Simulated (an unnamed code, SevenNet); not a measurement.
For TaN (P-6m2, No. 187, 2 atoms in the cell; start COD 1538016; the formula has other measured phases), the machine-learned potential SevenNet-0 (trained on PBE and PBE+U data) gives:

- equilibrium lattice constant a: 2.953 Å
- lattice parameter c: 2.900 Å

What does r²SCAN (PAW; the unnamed code) give for the same quantities?


- lattice constant a: 2.936 Å (drops by 0.6 %)
- lattice parameter c: 2.885 Å (shrinks by 0.5 %)

Changes are worked out from the printed values.

Unless a cell is named, each level is at its own relaxed cell (SevenNet-0 10.95, r²SCAN 10.77 Å³/atom).

Levels without +SOC leave out spin–orbit coupling, which shifts energies and cells of such heavy elements.

Caveats: the relaxation could not lower the start's symmetry, so the cell can be a saddle point above a distorted one (SevenNet-0, r²SCAN). The unnamed code's density-functional and Hartree–Fock values are scalar-relativistic unless marked +SOC, with PAW data made under PBE.
